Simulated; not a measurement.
Base system: Rh in the fcc (Cu type) structure (space group Fm-3m, No. 225; a = 3.832 Å; relaxed with 0.1 eV smearing). Axes: x, y, z lie along the cube axes.

Computed with Kohn–Sham DFT with the PBE functional, run with PAW and 420 eV plane waves, without spin-orbit coupling.

Before the change:

Pressure: 0.0 GPa

Now apply this change: tensile biaxial strain of 1.67 % in the plane normal to [111], as in epitaxy on a mismatched substrate; the out-of-plane cell vector and the atoms relax.

Question: How does this affect the ratio −ε⊥/ε∥ and pressure?

Answer: The ratio −ε⊥/ε∥ comes out as 0.53; the pressure (mean of the normal stresses, compression positive) goes from zero to -5.6 GPa.

No phonon test of stability was made. All final runs are without spin polarisation. Rh lies near a magnetic instability that expansion can trigger; it was not tested.
